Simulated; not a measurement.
Consider CsBi$_{2}$ in the cubic Laves (MgCu2 type) structure (space group Fd-3m, No. 227; a = 9.627 Å as relaxed with PBEsol at zero pressure; the starting structure is from a computed database, its experimental status unchecked).

Perturbation: cell and atoms relaxed at a pressure of 10 GPa, which gives a = 9.004 Å.

Levels (PAW): PBEsol (420 eV, no spin-orbit coupling); PBEsol+SOC (420 eV, with spin-orbit coupling).

The geometry is relaxed with PBEsol.

| Quantity | Result |
|---|---|
| PBEsol pressure | 10.0 GPa |

With PBEsol+SOC at the same geometry, the pressure goes up by 0.2 GPa, from 10.0 GPa to 10.2 GPa.

Single points use the geometry relaxed with PBEsol. The spin-orbit shifts are approximate. Load acts through the strain it causes; cell and atoms are relaxed under it. No phonon test of stability was made. No other phases were tried under pressure.
